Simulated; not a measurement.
The parent structure is PbSe in the rock salt structure (space group Fm-3m, No. 225; a = 6.218 Å).

Perturbation: cell and atoms relaxed at a pressure of 2.1 GPa.

Levels (PAW): PBE (420 eV, without spin-orbit coupling); r2SCAN (500 eV, scalar-relativistic without spin-orbit coupling); HSE06 (420 eV, scalar-relativistic without spin-orbit coupling); PBE+SOC (420 eV, with spin-orbit coupling).

At the geometry relaxed with PBE, these levels gave the following band gaps, in shuffled order: (a) 0.30 eV, (b) 0.19 eV, (c) 0.59 eV, (d) 0.71 eV.

Match each gap to its level.

(a) PBE; (b) PBE+SOC; (c) r2SCAN; (d) HSE06.

Single points use the geometry relaxed with PBE. The hybrid gap comes from the SCF mesh plus the semilocal run's edge points and a few special points and is an upper bound. With spin-orbit coupling, PBE puts the band edges of PbSe at L in inverted order near this cell size, so the PBE+SOC value is the size of an inverted gap, and the coupling shifts the edges by more than the difference between the two PBE gaps. Spin-orbit coupling, missing from the scalar runs, can matter with Pb. Load acts through the strain it causes; cell and atoms are relaxed under it. No phonon test of stability was made. The zero or small gap of PbSe under pressure 2.1 GPa can change with the level of theory.
